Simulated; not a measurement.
# K: response to strain

The parent structure is K in the bcc (W type) structure (space group Im-3m, No. 229; a = 5.2146 Å; relaxed with 0.1 eV smearing). Axes: x, y, z lie along the cube axes.

Strains are applied to the cell and any free atomic positions relax; under biaxial strain the out-of-plane vector relaxes too.

The values are results of PBEsol (PAW, spin-orbit coupling left out), not measurements.

Notes on the quantities. energy relative to the base: free energy F; in-plane stress: mean in-plane stress (compression positive).

```tsv
change	energy relative to the base	out-of-plane strain	in-plane stress
base	0 meV/atom	–	–
biaxial strain −2.50 %, plane normal [001], relaxed out of plane	+0.3 meV/atom	+5.04 %	0.0 GPa
biaxial strain −2.00 %, plane normal [001], relaxed out of plane	+0.2 meV/atom	+3.99 %	0.0 GPa
biaxial strain −1.50 %, plane normal [001], relaxed out of plane	+0.2 meV/atom	+2.98 %	0.0 GPa
biaxial strain −1.00 %, plane normal [001], relaxed out of plane	+0.1 meV/atom	+2.02 %	0.0 GPa
biaxial strain −0.50 %, plane normal [001], relaxed out of plane	0.0 meV/atom	+1.08 %	0.0 GPa
biaxial strain +0.50 %, plane normal [001], relaxed out of plane	0.0 meV/atom	-0.59 %	0.0 GPa
biaxial strain +2.00 %, plane normal [001], relaxed out of plane	+0.3 meV/atom	-2.77 %	0.0 GPa
biaxial strain +2.50 %, plane normal [001], relaxed out of plane	+0.6 meV/atom	-3.41 %	-0.1 GPa
biaxial strain +3.00 %, plane normal [001], relaxed out of plane	+0.9 meV/atom	-4.02 %	-0.1 GPa
```

Whether these cells are dynamically stable was not tested.
